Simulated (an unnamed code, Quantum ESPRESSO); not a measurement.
A Quantum ESPRESSO input for a self-consistent single point of ZrGeSe (P1, 6 atoms in the cell) (DFT, LDA (PZ), plane waves, PSlibrary PAW (LDA) pseudopotentials):

```fortran
&CONTROL
 calculation = 'scf'
 prefix = 'zrgese'
 outdir = './tmp/'
 pseudo_dir = './'
 tprnfor = .true.
 tstress = .true.
/
&SYSTEM
 ibrav = 0
 nat = 6
 ntyp = 3
 ecutwfc = 55
 ecutrho = 330
 occupations = 'smearing'
 smearing = 'gauss'
 degauss = 0.0073499
/
&ELECTRONS
 conv_thr = 1.0d-10
/
ATOMIC_SPECIES
Zr    91.2240  Zr.pz-spn-kjpaw_psl.1.0.0.UPF
Ge    72.6300  Ge.pz-n-kjpaw_psl.1.0.0.UPF
Se    78.9710  Se.pz-n-kjpaw_psl.1.0.0.UPF
CELL_PARAMETERS {angstrom}
   3.630830000     0.000000000     0.000000000
   0.000000000     3.630830000     0.000000000
   0.000000000     0.000000000     8.169483000
ATOMIC_POSITIONS {crystal}
Zr    0.005523000    0.511856000    0.740188000
Zr    0.504982000   -0.000465000    0.263728000
Ge    0.004859000   -0.001867000    0.003481000
Ge    0.497419000    0.495859000   -0.001615000
Se    0.484954000    0.005715000    0.621351000
Se    0.002263000    0.488902000    0.372865000
K_POINTS {automatic}
6 6 3  0 0 0
```

Write the same calculation as an input for the unnamed code.

One input that does it (others would too):

Unnamed-code input:
```yaml
crystal:
  lattice:
    - [3.630830, 0.000000, 0.000000]
    - [0.000000, 3.630830, 0.000000]
    - [0.000000, 0.000000, 8.169483]
  atoms:
    - { symbol: Zr, position: [0.005523, 0.511856, 0.740188] }
    - { symbol: Zr, position: [0.504982, -0.000465, 0.263728] }
    - { symbol: Ge, position: [0.004859, -0.001867, 0.003481] }
    - { symbol: Ge, position: [0.497419, 0.495859, -0.001615] }
    - { symbol: Se, position: [0.484954, 0.005715, 0.621351] }
    - { symbol: Se, position: [0.002263, 0.488902, 0.372865] }
kpoints:
  mp_grid:
    grid: [6, 6, 3]
hamiltonian:
  xc: lda
  pseudopotentials:
    paw: { folder: ./paw }
    kind: paw
scf:
  occupations:
    method: gaussian
    width: 0.1
output:
  forces: true
  eigenvalues: true
  stress: true
```

Basis, cutoffs, solver keys and any potentials are the target program's own. This input uses DFT, LDA (PW92), plane waves, PAW files made with PBE. LDA parametrisations can differ slightly between programs.

The starting cell comes from a database of computed structures (which also holds hypothetical and non-ambient phases and stackings), without a prior relaxation at this level. Its lattice was rescaled by a random factor within 2.5 % of one. For this run, on top of that: atoms moved at random.
